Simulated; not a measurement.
Given:

Host crystal: tetragonal HfO2, with a band gap (PBE, scalar-relativistic without spin-orbit coupling).

End structure of K on the 1x1 (101) surface of tetragonal HfO2 (a metastable polymorph) (cut with top plane O), one in a 1x1 cell, started at the site 'top O':

```xyz
19
Lattice="3.6044 0.0000 0.0000 0.0000 6.3798 0.0000 0.0000 0.0000 27.0000" Properties=species:S:1:pos:R:3 pbc="T T T"
O      1.8022     3.1786     9.7183
O      0.0000     0.3987     9.8915
Hf     0.0000     4.3219    10.6690
Hf     1.8022     1.2825    10.5172
O      1.8022     5.2749    11.1815
O      0.0000     2.4889    11.5079
O      1.8022     1.0607    12.6196
O      0.0000     4.6421    12.8574
Hf     0.0000     2.2773    13.5726
Hf     1.8022     5.5536    13.4250
O      1.8022     3.1619    14.1297
O      0.0000     0.3855    14.3845
O      1.8022     5.3103    15.5051
O      0.0000     2.5848    15.8484
Hf     0.0000     0.1885    16.4686
Hf     1.8022     3.4880    16.3783
O      1.8022     1.0486    17.0864
O      0.0000     4.7145    17.3708
K      3.6044     4.2927    19.9827
```

Set-up: 19 atoms, 7.6 Å thick at the start under the adsorbate (thin: gaps and levels are the slab's own); mesh 6x3x1; 0.01 eV smearing; dipole correction on; 8 atoms held, the rest relaxed; symmetry of the start imposed; spin-polarised, no spin-orbit, no U, no dispersion correction. The starting moment vanished. At the end K is bonded to one O at 2.65 Å, with the nearest Hf 4.11 Å away; its periodic images along the short axis are only 3.60 Å apart, so the adsorption energy includes the interaction between K atoms. In PBE it is, or lies within 0.03 eV of, the lowest of the starts that converged.

A negative adsorption energy means that the adsorbate is more stable on the surface than in its reference.

**Question.** What is the computed adsorption energy against an atom of bcc K (unnamed code with PBE)?

**Answer.** 0.18 eV

**Question.** Give the change of the step from the bottom to the top vacuum level, against the clean slab at the level PBE.

**Answer.** -0.55 eV
